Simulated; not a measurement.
# What tensor shear ε_xy = −1.60 % does to NaF

Take NaF in the rock salt structure (space group Fm-3m, No. 225; a = 4.702 Å) as the base. Axes: x, y, z lie along the cube axes.

Modification: tensor shear ε_xy = −1.60 % (engineering shear γ = -0.0320), atoms relaxed at fixed cell.

The values are results of an electronic-structure code, PBE, PAW, cutoff 420 eV, no spin-orbit coupling, not measurements. Settings: 12×12×12 k-points, 0.05 eV Fermi–Dirac smearing.

```json
[
 {"quantity": "volume per atom", "base": "12.99 Å³", "changed": "12.99 Å³", "shift": "0.00 Å³"},
 {"quantity": "space group", "base": "Fm-3m (No. 225)", "changed": "Immm (No. 71)", "shift": "–"},
 {"quantity": "shortest interatomic distance", "base": "2.351 Å", "changed": "2.351 Å", "shift": "0.000 Å"},
 {"quantity": "energy relative to the base (free energy F)", "base": "0 meV/atom", "changed": "+1.1 meV/atom", "shift": "+1.1 meV/atom"},
 {"quantity": "pressure (mean of the normal stresses, compression positive)", "base": "-0.01 GPa", "changed": "-0.01 GPa", "shift": "0.00 GPa"},
 {"quantity": "band gap", "base": "6.09 eV", "changed": "6.04 eV", "shift": "-0.05 eV"},
 {"quantity": "gap character", "base": "direct at Γ", "changed": "direct at Γ", "shift": "–"},
 {"quantity": "electron mass", "base": "0.56 mₑ (at Γ)", "changed": "0.56 mₑ (at Γ)", "shift": "–"},
 {"quantity": "valence-band top at Γ (three highest levels, from the VBM)", "base": "0.00, 0.00, 0.00 eV", "changed": "0.00, -0.04, -0.08 eV", "shift": "–"},
 {"quantity": "stress (xx, yy, zz, yz, xz, xy; compression positive)", "base": "–", "changed": "(0.00, 0.00, -0.03, 0.00, 0.00, 0.86) GPa", "shift": "–"}
]
```

The cells carry an imposed strain or load. Masses are band curvatures over ±0.01 Å⁻¹ around the edge. Stability against distortions was not tested. k-point labels follow each cell's own Brillouin zone.
